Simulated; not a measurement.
Substrate model: C(111) 1x1 surface, 12 top atoms, 3 bilayers, bottom bilayer H-capped and fixed, every top atom capped by H; cell 7.5 x 8.7 Å; about 5 Å thick over the host's atoms, 36 atoms held. Computed with PBE-D3(BJ) (plane waves to 420 eV, PAW). k mesh 2 x 1 x 1. The slab states were run without spin polarisation. No spin-orbit coupling. No Hubbard U. Results hold for this slab, coverage and mesh. Energies are static: no zero-point or thermal part. Each state was relaxed from one prepared geometry.

One TaCl5 a cell is brought to C(111):H. Relaxed result near the molecule:

| atom | x (Å) | y (Å) | z (Å) |
|---|---|---|---|
| H(15) | 1.258 | 2.175 | 7.815 |
| H(30) | -0.001 | 4.353 | 7.818 |
| H(31) | 1.258 | 6.531 | 7.818 |
| H(47) | 3.774 | 2.174 | 7.817 |
| H(62) | 2.514 | 4.357 | 7.816 |
| H(79) | -1.259 | 2.177 | 7.818 |
| H(94) | 5.032 | 4.355 | 7.817 |
| Ta(a0) | 1.781 | 3.327 | 11.463 |
| Cl(a1) | 0.087 | 2.141 | 10.487 |
| Cl(a2) | 3.791 | 3.685 | 10.425 |
| Cl(a3) | 1.434 | 4.187 | 13.538 |
| Cl(a4) | 2.637 | 1.350 | 12.359 |
| Cl(a5) | 0.955 | 5.275 | 10.467 |

Task: What is the adsorption energy against the free TaCl5 and the slab before, and how much of it is dispersion?

Result: -0.51 eV (negative: bound); the D3 term gives -0.55 eV of it. Its closest contacts to the rest of the cell: Cl(a1)...H(15) 2.92 Å, Cl(a5)...H(31) 2.95 Å, Cl(a5)...H(30) 2.96 Å.

Here TaCl5 is the monomer.
